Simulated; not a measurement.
Consider a periodic stack without vacuum, hcp Ti (1 0 0) on germanium (0 0 1), 2 Se added to 5 surface sites at each interface (film strained to the substrate, faces as cut): substrate slab Ge60, film Ti48Se4, surface cells [[0, -1], [5, 1]] and [[2, 0], [3, 3]], film strained by -2.0 and +3.2 %, faces Ge/Ge and Ti/Ti as cut (like faces can put a slab off its formula). Its start:

```xyz
112
Lattice="5.7600 0.0000 0.0719 8.6400 14.4000 0.1993 2.6100 0.9313 27.5482" Properties=species:S:1:pos:R:3 pbc="T T T"
Ge    14.6464    14.5172     1.4956
Ge     3.6842     3.2099     1.6056
Ge     5.9731     4.9771     0.6358
Ge     8.2537     8.9084     0.1622
Ge    12.2413    11.9043     1.4591
Ge     2.4993     1.0062     0.5437
Ge     5.2568     3.0846    -1.0605
Ge     8.3332     6.2834     0.0944
Ge    11.3918     9.6619     0.6881
Ge    12.5485    13.3200    -0.5870
Ge    11.7632    14.4331     4.3659
Ge     6.1465     3.0265     4.3418
Ge     9.0929     6.0064     3.9489
Ge     6.1231     8.6101     3.7777
Ge     9.0021    11.5195     4.2447
Ge     4.7961     1.4629     2.9489
Ge     7.5275     4.4118     2.7479
Ge    10.6306     7.0964     2.1623
Ge     7.8837    10.0381     2.5254
Ge    10.4278    12.9811     2.8283
Ge    14.5405    14.3904     7.1842
Ge     3.1564     3.0271     6.9596
Ge     6.0458     5.9585     6.9149
Ge     8.8911     8.6970     6.9382
Ge    11.6907    11.4540     7.0957
Ge     1.7264     1.4737     5.6548
Ge     4.5640     4.5466     5.5239
Ge     7.5297     7.3214     5.3633
Ge    10.4778     9.9782     5.4976
Ge    13.1776    12.9080     5.7094
Ge    11.5588    14.3644     9.8400
Ge     5.8758     2.9570     9.8178
Ge     8.7605     5.7996     9.8726
Ge    11.5744     8.6836     9.9887
Ge     8.6637    11.4534     9.9908
Ge     4.4696     1.4724     8.3958
Ge     7.3473     4.4037     8.3913
Ge    10.2419     7.2553     8.4566
Ge     7.3588    10.0015     8.4559
Ge    10.1269    12.8390     8.5024
Ge    14.3029    14.4282    12.6183
Ge     2.9380     2.8030    12.5997
Ge     5.8551     5.6060    12.8193
Ge     8.5698     8.5829    12.6628
Ge    11.2236    11.8948    13.0666
Ge     7.2826     1.4199    11.1667
Ge     4.3997     4.3390    11.2779
Ge     7.1703     7.1002    11.2936
Ge    10.1593    10.1348    11.4777
Ge    12.8285    12.8801    11.3603
Ge    10.4971    15.9469    16.0456
Ge     4.7260     2.7625    16.1767
Ge     9.9513     5.2642    16.3600
Ge    10.8728     9.3981    14.6395
Ge     8.9917    10.7544    16.0923
Ge     4.1134     1.1498    14.0437
Ge     6.9876     3.7332    14.1590
Ge     9.9516     6.9540    14.1580
Ge     7.3651    10.3237    14.0437
Ge     8.9384    13.0933    14.6040
Ti     7.0921     4.3039    16.5981
Ti     4.5449     4.0700    18.7444
Ti     9.6236     8.1889    16.5639
Ti     6.7515     9.3406    16.6801
Ti    12.8820    14.4126    16.5415
Ti     9.8032    13.5202    16.9308
Ti     5.7658     6.5247    17.9913
Ti     8.5246     6.4441    18.3243
Ti     7.7592    11.5872    18.3127
Ti    10.4891    10.8669    18.3356
Ti     3.0459     1.7810    18.1613
Ti     6.0512     1.6855    18.1127
Ti     5.7277     3.8922    21.5807
Ti     7.3670     4.0626    19.3542
Ti     8.1034     8.9749    19.2848
Ti    11.0100     8.5924    19.4363
Ti    11.3950    13.4967    19.2011
Ti    14.2200    13.7931    19.5615
Ti     9.7534     6.1525    20.6605
Ti     6.7916     6.5033    20.6020
Ti    12.1444    11.1157    20.7782
Ti     9.3057    11.3159    20.7711
Ti     7.3280     1.3661    20.5606
Ti     4.4606     1.5505    20.5491
Ti     8.6781     3.7388    21.6315
Ti     6.3432     4.2245    24.1439
Ti    12.4448     8.8677    22.2745
Ti     9.6851     8.8040    21.7079
Ti    14.8479    13.7858    22.3201
Ti    12.0261    13.6928    22.1111
Ti     8.0582     6.2864    23.0080
Ti    10.8995     6.6243    23.1584
Ti    10.8475    11.0848    23.3908
Ti    13.7197    11.4889    23.3446
Ti     4.7509     1.6638    23.3391
Ti     7.6437     1.7347    23.2438
Ti     9.3749     3.9653    24.3008
Ti     4.7951     4.3283    27.0618
Ti    11.2916     8.7895    25.0933
Ti     8.7365     9.0294    24.0409
Ti    13.5386    13.7425    24.9082
Ti    10.6845    13.7748    24.5520
Ti     6.6913     6.2630    25.6866
Ti     9.4729     6.4196    25.6179
Ti     9.7852    11.6334    26.1275
Ti    12.6864    10.9463    25.9570
Ti     3.2229     1.5059    26.1807
Ti     6.0896     2.0540    25.6306
Se     7.3429     6.9517    16.0286
Se    11.8407    12.1545    16.6353
Se    13.5884     8.4315    26.2618
Se    11.9196    13.1938    26.7748
```

The start was prepared with a machine-learned potential, and the result is one local minimum, with the in-plane cell held and forces under 0.04 eV/Å; the film can end far from its bulk form.

Level of theory: PBE (plane waves to 420 eV, PAW). No spin–orbit coupling; the runs are not spin-polarised; PBE gaps are too small against experiment, and bulk germanium has none at all here, so the substrate can screen like a semimetal. Its k-point mesh 5×2×1, Fermi–Dirac width 0.05 eV.

Problem. Predict the relaxed interface.

Solution. The period comes out as 27.58 Å. The gaps between the outermost planes at the two interfaces is -0.01 and -1.38 Å (negative where the outermost atoms of the two sides overlap in height) and the Ge–Ti contacts across the interfaces within 1.22 times the sum of covalent radii is 61, mean 2.82 Å. The Ge–Se contacts across the interfaces within 1.22 times the sum of covalent radii is 1, mean 2.85 Å. The slope of the mean potential energy in the substrate is -1.9 MV/cm × e.
